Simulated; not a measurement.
**Zr: response to strain**

Base system: Zr in the hcp (Mg type) structure (space group P6_3/mmc, No. 194; relaxed with 0.1 eV smearing).

```yaml
crystal:
  lattice:
    - [3.23041, 0.00000, 0.00000]
    - [-1.61520, 2.79762, 0.00000]
    - [0.00000, 0.00000, 5.17879]
  atoms:
    - { symbol: Zr, position: [0.66667, 0.33333, 0.75000] }
    - { symbol: Zr, position: [0.33333, 0.66667, 0.25000] }
```

Strains are applied to the cell and any free atomic positions relax.

Calculations: PBE, scalar-relativistic without spin-orbit coupling.

Candidates:
(a) isotropic strain −1.50 %
(b) isotropic strain −0.50 %
(c) isotropic strain +2.50 %
(d) isotropic strain +3.00 %

Notes on the quantities. energy relative to the base: free energy F.

**Question.** Order them by energy relative to the base, lowest first.

**Answer.** (b) isotropic strain −0.50 % (+1.5 meV/atom), (a) isotropic strain −1.50 % (+14 meV/atom), (c) isotropic strain +2.50 % (+36 meV/atom), (d) isotropic strain +3.00 % (+52 meV/atom)

Stability against distortions was not tested. The final runs are not spin-polarised.
